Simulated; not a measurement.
A 32-atom cell of Cd(S,Se) started in the wurtzite structure, site fractions S 0.625, Se 0.375, short-range order +0.29 among the nearest mixed sites (0 is random, a negative value favours unlike neighbours), space group Pm at the end. The mixed sublattice has 16 sites.

The mixing enthalpy is taken against the end members in the wurtzite type, relaxed in the same cell and mesh.

All values below come from PBE (plane waves to 420 eV, PAW). No spin–orbit coupling; PBE gaps are too small against experiment. Its k-point mesh 4×4×2, Fermi–Dirac width 0.01 eV.

```
cell      energy at zero smearing (eV)  PBE gap (eV)
--------  ----------------------------  ------------
CdS                        -146525.296         1.117
CdSe                       -219596.707         0.543
Cd8S5Se3                   -173926.867         0.710
```

Question: Work out the mixing enthalpy per mixed site and the interaction parameter Ω of a regular solution, and the gap bowing b.

Answer: With x = 6/16 of the second end member, ΔH = [-173926.867 − 10/16 × (-146525.296) − 6/16 × (-219596.707)] / 16 = 13.0 meV against the separate end members. Ω = ΔH / x(1 − x) = 55 meV. b = [10/16 × 1.117 + 6/16 × 0.543 − 0.710] / x(1 − x) = 0.82 eV, from this one cell.
